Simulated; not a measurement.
A self-consistent single point of HfGeSe (P4/nmm, 6 atoms in the cell) with the unnamed code.

Method: PBEsol, default PAW files made with PBE (plane waves; the unnamed code).

```xyz
6
Lattice="3.7407 0.0000 0.0000 0.0000 3.7407 0.0000 0.0000 0.0000 8.3023" Properties=species:S:1:pos:R:3 pbc="T T T"
Hf     0.0000     1.8703     6.1414
Hf     1.8703     0.0000     2.1609
Ge     0.0000     0.0000     0.0000
Ge     1.8703     1.8703     0.0000
Se     1.8703     0.0000     5.1607
Se     0.0000     1.8703     3.1417
```

Reference input (self-consistent single point, DFT, PBEsol, plane waves, default PAW files made with PBE): basis.ecutwfc = 420 eV; kpoints.mp_grid.grid = 9 9 4; hamiltonian.xc = pbesol; hamiltonian.pseudopotentials = {kind: paw} (the program's default PAW files); scf.occupations.method = fermi_dirac; scf.occupations.width = 0.1 eV. This run's input differs from it in these lines:

Unnamed-code input:
```diff
@@ -16,3 +16,3 @@
   mp_grid:
-    grid: [9, 9, 4]
+    grid: [6, 6, 3]
 hamiltonian:
```

Log, with long lists cut:

```
SCF iter   1: F=—  HF=-50557.493910 eV  |F-HF|=—  |Δ(HF+E_count)|=         —  Δρ=4.57e-3  dr2=3.39e-2  ethr=1.77e-3  ⟨swp⟩=5.5  Hψ=4230  notcnv=0  defer=3
all-band conjugate gradients solve this SCF's bands
preconditioner: auto → Kerker (q_TF=auto, 2.712 Å⁻¹)
SCF iter   2: F=—  HF=-50557.489166 eV  |F-HF|=—  |Δ(HF+E_count)|=   4.74e-3  Δρ=2.43e-3  dr2=8.22e-3  ethr=3.03e-5  ⟨swp⟩=3.0  Hψ=2730  notcnv=0  defer=3
   [... lines left out ...]
SCF iter   7: F=—  HF=-50557.488615 eV  |F-HF|=—  |Δ(HF+E_count)|=   1.25e-6  Δρ=2.71e-5  dr2=2.86e-6  ethr=6.46e-9  ⟨swp⟩=2.4  Hψ=2227  notcnv=0  defer=3
SCF iter   8: F=—  HF=-50557.488615 eV  |F-HF|=—  |Δ(HF+E_count)|=   9.23e-8  Δρ=1.08e-5  dr2=7.99e-7  ethr=2.55e-9  ⟨swp⟩=2.0  Hψ=2430  notcnv=0  defer=3
SCF iter   9: F=—  HF=-50557.488615 eV  |F-HF|=—  |Δ(HF+E_count)|=   1.35e-7  Δρ=3.56e-6  dr2=1.02e-7  ethr=7.14e-10  ⟨swp⟩=2.0  Hψ=1841  notcnv=0  defer=3
SCF iter  10: F=-50557.488615 eV  HF=-50557.488615 eV  |F-HF|=1.20e-8  |Δ(HF+E_count)|=   2.27e-8  Δρ=1.44e-6  dr2=1.24e-8  ethr=8.93e-11  ⟨swp⟩=8.0  Hψ=5195  notcnv=0
SCF 1 converged in 10 iterations: F = -50557.488615 eV  dr2 = 1.24e-8
Free energy (F): -50557.488615 eV
Internal energy: -50557.461073 eV  (E = F + TS)
E sigma→0 (E₀):  -50557.474844 eV
Entropy (-TS):   -0.027542 eV (-4.590 meV/atom)
Fermi energy:    15.655009 eV
--- Forces (eV/Å), atoms counted from 1 ---
  atom   1  Hf     0.00000000     0.00000000    -0.02395058
  atom   2  Hf     0.00000000     0.00000000     0.02395058
  atom   3  Ge     0.00000000     0.00000000     0.00000000
  atom   4  Ge     0.00000000     0.00000000    -0.00000000
  atom   5  Se     0.00000000     0.00000000    -0.06061613
  atom   6  Se     0.00000000     0.00000000     0.06061613
--- Stress (GPa, compression-positive) ---
       -5.836105       0.000000       0.000000
        0.000000      -5.836105       0.000000
        0.000000       0.000000      -5.954209
  P = ⅓ Tr σ = -5.8755 GPa (-58.755 kbar)
  The stress holds the Pulay correction. Without it, at fixed plane waves, as pw.x and ABINIT print it: P = -5.9068 GPa
```

The run converged in 10 iterations. Against the reference run the free energy falls by 2.9 meV/atom, the pressure moves little (-5.89 to -5.88 GPa) and the largest force goes from 0.069 to 0.061 eV/Å.

The starting cell comes from a database of computed structures (which also holds hypothetical and non-ambient phases and stackings), without a prior relaxation at this level. Its lattice was rescaled by a random factor within 2.5 % of one. With a pressure of about -6 GPa the cell is away from its equilibrium volume at this level. The unnamed code's pressure includes its estimate of the finite-basis (Pulay) stress.
